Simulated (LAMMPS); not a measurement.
MD of CdTe (zinc blende) with 75 % of Cd sites Hg at zero pressure over temperature, 4096 atoms; each row names its start.

Computed with classical MD, pair style sw, file CdTeZnSeHgS0.sw, run in LAMMPS.

```tsv
T (K), start	state	volume	enthalpy	first peak of g(r), Hg-Te	coordination number of Hg by Te	D(Cd)	D(Hg)	D(Te)
300, crystal	crystal; no diffusion seen in 30 ps	33.9554 ± 0.0002 Å³/atom	-1.6312 ± 0.0001 eV/atom	2.80 Å, height 15.4	4.00 (counted to 3.94 Å)	-	-	-
740, crystal	crystal; no diffusion seen in 30 ps	34.167 ± 0.001 Å³/atom	-1.5097 ± 0.0002 eV/atom	2.81 Å, height 9.8	4.00 (counted to 3.78 Å)	-	-	-
1000, melt	liquid	34.80 ± 0.03 Å³/atom	-1.1818 ± 0.0004 eV/atom	2.94 Å, height 4.1	3.78 (counted to 3.78 Å)	(1.73 ± 0.07) × 10^-5 cm²/s	(3.07 ± 0.02) × 10^-5 cm²/s	(2.23 ± 0.03) × 10^-5 cm²/s
1210, melt	liquid	36.12 ± 0.04 Å³/atom	-1.0948 ± 0.0005 eV/atom	2.94 Å, height 3.7	3.56 (counted to 3.78 Å)	(4.30 ± 0.09) × 10^-5 cm²/s	(6.2 ± 0.2) × 10^-5 cm²/s	(4.9 ± 0.1) × 10^-5 cm²/s
1470, melt	liquid	38.9 ± 0.1 Å³/atom	-0.989 ± 0.001 eV/atom	2.94 Å, height 3.3	3.23 (counted to 3.78 Å)	(7.7 ± 0.1) × 10^-5 cm²/s	(1.05 ± 0.01) × 10^-4 cm²/s	(8.1 ± 0.2) × 10^-5 cm²/s
```

Caution (rows 300, crystal; 740, crystal): the random arrangement on this lattice is imposed, and need not be a phase that exists in equilibrium.

Caution (rows 740, crystal; 1000, melt; 1210, melt; 1470, melt): a run this short can hold a crystal over, or a liquid under, the potential's own melting point, which these runs don't give.

Caution (rows 1000, melt; 1210, melt; 1470, melt): the real alloy melts over a range of temperature, between its solidus and liquidus, and loses mercury when open.

States go by the mean squared displacement: a species diffuses where it passes 1.5 Å², still rises and gives D over 1e-6 cm²/s; a crystal has left its structure where atoms lie 0.35 Å off their sites on average or a cubic box changes its shape by 3 %, or the axial ratios of another lie 8 % off the starting cell's, which the potential's own relaxation can also do.

Errors of D are the spread over four groups of atoms in one short run; a floor of about 5 %, a picked value, is safer.

The ± values are statistical; the model's systematic error is not in them.
